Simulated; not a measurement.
CdSe/HgS zinc blende (001) superlattice Cd6Hg6S5Se7 on CdSe, with like interfaces (CdSe and HgS held in this type, which need not be the stable form)

A (001) superlattice of 6 double layers of CdSe and 6 of HgS (both in the zinc blende type), in-plane lattice that of CdSe; the last plane of HgS is replaced by that of CdSe, so both interfaces are alike; the cell holds Cd6Se7Hg6S5 (CdSe and HgS held in this type, which need not be the stable form).

Calculation: PBE (plane waves to 420 eV, PAW). No spin–orbit coupling; with elements this heavy it can move edges by tenths of an eV. Its k-point mesh 7×7×1, Fermi–Dirac width 0.01 eV. The gap is an upper bound, since band edges between the sampled points can be missed: in bulk HgS strained to this lattice, the gap falls from 0.21 eV on a 7×7×5 mesh to 0.03 eV once the high-symmetry lines are searched, as the valence band peaks slightly off Γ.

```
Quantity                                                                                Value
----------------------------------------------------------------------  ---------------------
period                                                                                35.98 Å
in-plane lattice vector                                                               4.382 Å
strain of bulk HgS held on this lattice, in plane and along the normal  +3.42 %, then -5.16 %
PBE gap of the superlattice over the mesh and listed points off it                    0.07 eV
```

```
CELL_PARAMETERS angstrom
      4.38166     0.00000     0.00000
      0.00000     4.38166     0.00000
      0.00000     0.00000    35.97825
ATOMIC_POSITIONS crystal
  Cd 0.00000 0.00000 0.04106
  Se 0.50000 0.00000 0.08419
  Cd 0.50000 0.50000 0.12726
  Se 0.00000 0.50000 0.17033
  Cd 0.00000 0.00000 0.21338
  Se 0.50000 0.00000 0.25643
  Cd 0.50000 0.50000 0.29949
  Se 0.00000 0.50000 0.34254
  Cd 0.00000 0.00000 0.38561
  Se 0.50000 0.00000 0.42868
  Cd 0.50000 0.50000 0.47181
  Se 0.00000 0.50000 0.51461
  Hg 0.00000 0.00000 0.55868
  S  0.50000 0.00000 0.59833
  Hg 0.50000 0.50000 0.63788
  S  0.00000 0.50000 0.67740
  Hg 0.00000 0.00000 0.71692
  S  0.50000 0.00000 0.75643
  Hg 0.50000 0.50000 0.79595
  S  0.00000 0.50000 0.83547
  Hg 0.00000 0.00000 0.87499
  S  0.50000 0.00000 0.91454
  Hg 0.50000 0.50000 0.95419
  Se 0.00000 0.50000 0.99826
```
